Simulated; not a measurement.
Band gap (eV)

Cell A: HfO2 (P2₁/c), 12 atoms in the cell, k-point mesh 8×8×8 on the run's own vectors. Conventional cell: a = 5.161 Å, b = 5.212 Å, c = 5.352 Å, α = γ = 90.00°, β = 99.65°.

Cell B: ZrO2 (P2₁/c), 12 atoms in the cell, k-point mesh 8×8×6 on the run's own vectors. Conventional cell: a = 5.1896 Å, b = 5.2421 Å, c = 5.3782 Å, α = γ = 90.00°, β = 99.68°.

Computed with an electronic-structure code (plane waves, PAW), the program's default PAW set, cutoff 420 eV, 500 eV for r2SCAN. The structures are at rest with PBE; other levels are single points on them. HSE06 runs on coarser k-point meshes, which give the PBE gaps of the finer ones within 0.03 eV. Neutral cells; Fermi-Dirac smearing of at most 0.05 eV in the solids, energies taken to zero width. The lattices are those relaxed with PBE, so at other levels the solids can be strained, which adds to the spread. The structures are the rest points that the relaxations reached, not proven lowest. Spin-orbit coupling is left out. A dispersion term ran beside these levels; it doesn't touch the electrons. Gaps are highest filled to lowest empty Kohn-Sham level on the run's k-point mesh, states of defects and surfaces included; edges off the mesh make the true gap smaller, and under 0.08 eV counts as none.

```csv
cell,PBE,r2SCAN,HSE06
A,4.04 (indirect),4.54 (indirect),5.63
B,3.65 (indirect),4.13 (indirect),(withheld)
```

Question: What belongs in the gaps?

Answer: 
- B, HSE06: 5.19

The program is a quantum-chemistry and plane-wave code.
